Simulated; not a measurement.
Point defects in CdO

Base system: a 24-atom supercell of CdO in the rock salt structure (space group Fm-3m, No. 225; a = 4.690 Å) at its relaxed geometry.

One neutral defect a cell, atoms relaxed at fixed cell.

All numbers come from PBEsol/PAW, no SOC.

```csv
case,pressure,largest displacement of a host atom from its site in the perfect cell
perfect supercell,0.0 GPa,–
"O on a Cd site (antisite), symmetric start",-2.2 GPa,0.16 Å
"Sn on a Cd site, symmetric start",2.9 GPa,0.21 Å
Mn on a Cd site,-0.6 GPa,0.39 Å
```

The cell is small, so the values are those of an ordered compound at a high defect concentration; dilute-limit values will differ. The mesh was chosen for an insulator and is coarse for gapless cells. The perfect cell is one of them: PBEsol gives CdO no gap, though the real material is a semiconductor. Defects with a symmetric start kept the site's symmetry and may sit on a saddle; the others started slightly shaken. No Hubbard U is applied and the magnetic state is the run's own (MnCd11O12 magnetic); other magnetic orders, which need larger cells, were not tried and can change the gap. Spin-polarised in the final run: Mn on a Cd site; the other runs are not.
